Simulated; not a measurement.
Start from CsPbCl₃ in the cubic perovskite structure (space group Pm-3m, No. 221; a = 5.736 Å). Axes: x, y, z lie along the cube axes.

Method: DFT with PBE, PAW potentials and a 420 eV plane-wave cutoff, no SOC.

Strains are applied to the cell and any free atomic positions relax.

One change was made to it. Results:

| quantity | base | after |
|---|---|---|
| energy relative to the base (free energy F) | 0 meV/atom | +1.0 meV/atom |
| band gap | 2.21 eV | 2.14 eV |

Problem. Name the change that was made.
A. tensor shear ε_xy = +2.00 %
B. tensor shear ε_xy = +0.67 %
C. tensor shear ε_xy = +0.33 %

Solution. A, tensor shear ε_xy = +2.00 %. For comparison, the band gap in the other runs: tensor shear ε_xy = +0.33 % gives 2.20 eV; tensor shear ε_xy = +0.67 % gives 2.18 eV.

Spin-orbit coupling, missing from the scalar runs, can matter with Pb. Whether these cells are dynamically stable was not tested. Many cubic perovskites are stable only at high temperature; tilts and polar distortions were not tested. This is not the structure that CsPbCl3 has at room temperature and ambient pressure.
